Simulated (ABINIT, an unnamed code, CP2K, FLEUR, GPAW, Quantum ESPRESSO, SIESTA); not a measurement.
**Code comparison for Lu (P-1, 2 atoms in the cell)**

Self-consistent single point.

```xyz
2
Lattice="3.5181 0.0000 0.0000 -1.7590 3.0467 0.0000 0.0000 0.0000 5.4461" Properties=species:S:1:pos:R:3 pbc="T T T"
Lu     0.0022     2.0279     1.3700
Lu     1.7569     1.0188     4.0760
```

All programs got the same cell, k-point mesh and kind of occupations (in the unnamed code's words: kpoints.mp_grid.grid = 7 7 4; scf.occupations.method = fermi_dirac; scf.occupations.width = 0.1 eV); potentials, basis and cutoffs are each program's usual ones.

```
code                                                                                                                                model  pressure (GPa)  largest force (eV/Å)  k-points           cutoff
----------------  -----------------------------------------------------------------------------------------------------------------------  --------------  --------------------  --------  ---------------
ABINIT                                                                                                        PBE, PAW (JTH v2.0 PBE PAW)           -0.69                 0.084        99            24 Ha
CP2K                                                              PBE, GPW, DZVP-MOLOPT-SR-GTH basis, GTH-PBE potentials (GTH_POTENTIALS)            0.90                 1.026        99      grid 500 Ry
unnamed                                                                                                            PBE, default PAW files           -0.15                 0.081        99          default
GPAW                                                                                         PBE, GPAW PAW datasets PBE (gpaw-data 1.0.1)            0.01                 0.083        99           850 eV
SIESTA            GGA PBE, numerical atomic orbitals DZP, PseudoDojo PBE standard norm-conserving potentials (rewritten from UPF to PSML)            0.73                 0.069       102      grid 400 Ry
FLEUR                                                                        PBE, all-electron FLAPW (FLEUR), scalar-relativistic valence               –                 0.082        99  Kmax 3.8 1/bohr
Quantum ESPRESSO                                                                                PBE, PSlibrary PAW (PBE) pseudopotentials            0.11                 0.081        99            50 Ry
```

A dash marks a value that a program does not give, or that is left out as unsure.

The spread over the programs that give each value: pressure within 1.59 GPa; largest force within 0.957 eV/Å.

The starting cell comes from a database of computed structures (which also holds hypothetical and non-ambient phases and stackings), without a prior relaxation at this level. Its atoms were displaced at random from the sites of space group no. 194. On the unnamed code's run: Spin-orbit coupling is off.

**Question.** Why do the programs differ, and what cannot be compared?

**Answer.** Differences of this kind can come from the potentials, where these differ, and from what each basis and cutoff leave unconverged. The valence holds different numbers of electrons (ABINIT 50, CP2K 50, the unnamed code 50, GPAW 50, SIESTA 50, FLEUR 50, Quantum ESPRESSO 22). The zero of total energies and Fermi levels follows the potentials and each program's conventions, so they are not compared here. CP2K and SIESTA use small atom-centred bases, whose incompleteness enters pressures, forces and empty levels differently from a plane-wave cutoff. FLEUR treats all electrons, but the usual bases taken here (sphere radii, linearisation, local orbitals, empty states) were not tested for convergence, so the values are no reference for the others. The unnamed code's pressure is given at a fixed set of plane waves, as the other plane-wave codes print theirs; with its correction for the finite basis it is -0.11 GPa. The programs reduce the same mesh by symmetry to different extents, which changes the work and not the result. In the force vectors, CP2K (by 1.103) lies more than 0.08 eV/Å from the median of the plane-wave programs. Its force is over ten times too large and points the opposite way along c: a numerical artefact of this CP2K setup (its grid, basis and potential were not tested separately), not a usual difference between programs. It alone makes the spread in the largest force so wide.

Left out of this page: Elk (not drawn, or without a comparable value).

Keys are those of the unnamed code.
